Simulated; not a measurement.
Input and output of a self-consistent single point for ZrSi₂ (Cmcm, 6 atoms in the cell) (unnamed code)

Method: LDA (PW92), PAW files made with PBE (plane waves; the unnamed code).

Input:

Unnamed-code input:
```yaml
# ZrSi2
crystal:
  lattice:
    - [1.82884800, -7.38352100, 0.00000000]
    - [1.82884800, 7.38352100, 0.00000000]
    - [0.00000000, 0.00000000, 3.64753700]
  atoms:
    - { symbol: Zr, position: [0.89409000, 0.10591000, 0.75000000] }
    - { symbol: Zr, position: [0.10591000, 0.89409000, 0.25000000] }
    - { symbol: Si, position: [0.44854000, 0.55146000, 0.25000000] }
    - { symbol: Si, position: [0.55146000, 0.44854000, 0.75000000] }
    - { symbol: Si, position: [0.25025000, 0.74975000, 0.75000000] }
    - { symbol: Si, position: [0.74975000, 0.25025000, 0.25000000] }
kpoints:
  mp_grid: { grid: [8, 8, 7] }
hamiltonian:
  xc: lda
  pseudopotentials: { paw: { folder: ./paw }, kind: paw }
scf:
  occupations: { method: methfessel_paxton, width: 0.136 }
output:
  forces: true
  eigenvalues: true
  stress: true
```

The program printed (abridged):

```
WARN basis.ecutwfc = 420 eV, the default
WARN dft: RAYON_NUM_THREADS=1 ignored (pool sized by the plan → 1); use --threads N
basis.fft_grid_basis auto: the FFT boxes are laid along the combinations [[1, 1, 0], [0, 1, 0], [0, 0, 1]] of the cell's own vectors, 3.658, 7.607 and 3.648 Å …
Pseudopotentials: kind: paw
Pseudopotential: Zr, paw, valence charge 12
Pseudopotential: Si, paw, valence charge 4
Crystal: 6 atoms, lattice volume = 98.508 Å³
Basis set: ecut = 420 eV, 1943 PW (Γ), FFT grids on a1+a2, a2, a3
Bands: 26, of which v1, the nominal top of the filled ones, is band 20 counted from 1 (19 counted from 0)
Symmetry: 8 space group operations
Space group: Cmcm (ITA 63), of the structure as read, at distance tolerance 4.6e-5 Å
k-points: 84 of 448
PAW frozen core: Zr, regenerated for the run's functional, and the local potential with it
PAW frozen core: Si, regenerated for the run's functional, and the local potential with it
Initial density: superposition of atomic densities (chi_scale 0.1, normalization cell, long waves kept (reshape's long-wave potential 0.06 eV rms))
Initial wavefunctions: pseudopotential atomic-orbital guess
Eigensolver: davidson
Functional: x = slater, c = lda
SCF iter   1: F=—  HF=-10594.665982 eV  |F-HF|=—  |Δ(HF+E_count)|=         —  Δρ=3.10e-2  dr2=3.02e0  ethr=3.10e-3  ⟨swp⟩=6.2  Hψ=11211  notcnv=0
all-band conjugate gradients solve this SCF's bands
preconditioner: auto → Kerker (q_TF=auto, 2.348 Å⁻¹)
SCF iter   2: F=—  HF=-10594.295134 eV  |F-HF|=—  |Δ(HF+E_count)|=   3.71e-1  S|Δr|=    0.00e0  Δρ=1.84e-2  dr2=9.99e-1  ethr=3.10e-3  ⟨swp⟩=1.8  Hψ=3004  notcnv=0  defer=24
SCF iter   3: F=—  HF=-10594.097002 eV  |F-HF|=—  |Δ(HF+E_count)|=   1.98e-1  S|Δr|=    0.00e0  Δρ=3.19e-3  dr2=2.26e-2  ethr=2.50e-3  ⟨swp⟩=2.5  Hψ=3105  notcnv=0  defer=45
SCF iter   4: F=—  HF=-10594.091928 eV  |F-HF|=—  |Δ(HF+E_count)|=   5.07e-3  S|Δr|=    0.00e0  Δρ=9.77e-4  dr2=1.29e-3  ethr=5.66e-5  ⟨swp⟩=2.2  Hψ=3387  notcnv=0  defer=75
SCF iter   5: F=—  HF=-10594.091686 eV  |F-HF|=—  |Δ(HF+E_count)|=   2.42e-4  S|Δr|=    0.00e0  Δρ=1.87e-4  dr2=4.95e-5  ethr=3.23e-6  ⟨swp⟩=2.3  Hψ=3113  notcnv=0  defer=75
SCF iter   6: F=—  HF=-10594.091675 eV  |F-HF|=—  |Δ(HF+E_count)|=   1.09e-5  S|Δr|=    0.00e0  Δρ=2.23e-5  dr2=7.43e-7  ethr=1.24e-7  ⟨swp⟩=2.0  Hψ=3240  notcnv=0  defer=75
SCF iter   7: F=-10594.091675 eV  HF=-10594.091675 eV  |F-HF|=8.73e-9  |Δ(HF+E_count)|=   1.38e-7  S|Δr|=    0.00e0  Δρ=4.26e-6  dr2=1.79e-8  ethr=2.50e-10  ⟨swp⟩=10.3  Hψ=10895  notcnv=0
SCF 1 converged in 7 iterations: F = -10594.091675 eV  dr2 = 1.79e-8
SCF converged after 7 iterations
Stability not checked (fill_not_monotonic)
Free energy (F): -10594.091675 eV
Harris-Foulkes:  -10594.091675 eV  (|F-HF|=8.73e-9)
Internal energy: -10594.090361 eV  (E = F + TS)
E sigma→0 (E₀):  -10594.091347 eV
Entropy (-TS):   -0.001314 eV (-0.219 meV/atom)
Fermi energy:    12.650639 eV
--- Per-component energies (eV) ---
  E_band       = -122.548370
  E_kinetic    = 807.209508
  E_local      = -1466.893237  (includes V_loc(G=0)·N_el)
  E_nonlocal   = 251.894029
  E_hartree    = 527.401758
  E_xc         = -538.406425
  E_vxc        = -566.643092  (∫ρ·V_xc dr)
  E_paw        = -7657.621879  (= ΣΔE_a)
  E_vpaw       = -202.917043  (= ΣTr[D̂ρ^β])
  E_aug_tail   = 0.000095  (compensation charges beyond the density's cutoff)
  E_ewald      = -2518.752334
  E_core_change = 1.078124  (= ΣΔE_core)
  E_smearing   = -0.001314  (= −TS)
  E_closure    = -0.000000  (closes the sum)
  Σ components = -10594.091675   (vs F -10594.091675, Δ=0.00e0)
--- Forces (eV/Å), atoms counted from 1 ---
  atom   1  Zr     0.00000000    -0.05624400     0.00000000
  atom   2  Zr     0.00000000     0.05624400     0.00000000
  atom   3  Si     0.00000000     0.21006573     0.00000000
  atom   4  Si     0.00000000    -0.21006573     0.00000000
  atom   5  Si     0.00000000     0.01456553     0.00000000
  atom   6  Si     0.00000000    -0.01456553     0.00000000
  max |Σ_I F_I| component: 0.00e0 eV/Å
--- Stress (GPa, compression-positive) ---
       -2.826746       0.000000       0.000000
        0.000000      -3.127640       0.000000
        0.000000       0.000000      -2.151438
  P = ⅓ Tr σ = -2.7019 GPa (-27.019 kbar)
  The stress holds the Pulay correction. Without it, at fixed plane waves, as pw.x and ABINIT print it: P = -2.7102 GPa
--- Band table (eV; the first three rows and the last of 84) ---
  k-point 0: bands = ["-35.9100", "-35.8976", "-14.2264", "-14.0626", "-14.0557", "-14.0405", "-14.0081", "-13.9705", "0.4267", "2.1033", "4.8301", "9.0560", "9.5365", "9.6528", "9.9343", "10.2168", "10.2563", "10.2566", "10.3447", "12.6020", [...]
  k-point 1: bands = ["-35.9073", "-35.8961", "-14.2155", "-14.0730", "-14.0578", "-14.0379", "-14.0303", "-14.0082", "0.6743", "2.2771", "5.0817", "7.8217", "8.2044", "9.8237", "10.0732", "10.2690", "10.2926", "10.5234", "11.1766", "12.9280", [...]
  k-point 2: bands = ["-35.9009", "-35.8932", "-14.1949", "-14.1418", "-14.0842", "-14.0531", "-14.0464", "-14.0326", "1.3934", "2.7970", "5.4209", "6.1958", "6.6369", "9.7341", "10.2626", "10.3674", "10.4299", "10.6603", "12.0782", "12.2314", [...]
  k-point 83: bands = ["-35.8947", "-35.8920", "-14.2124", "-14.2090", "-14.0933", "-14.0742", "-14.0356", "-14.0300", "2.9447", "3.0023", "4.3702", "4.3827", "8.3418", "9.1349", "9.6400", "10.1105", "10.4300", "10.7463", "11.2803", "12.2086", [...]
```

The run converged in 7 iterations.

The starting cell comes from a database of computed structures (which also holds hypothetical and non-ambient phases and stackings), without a prior relaxation at this level. Its lattice was rescaled by a random factor within 2.5 % of one. The unnamed code's pressure includes its estimate of the finite-basis (Pulay) stress.
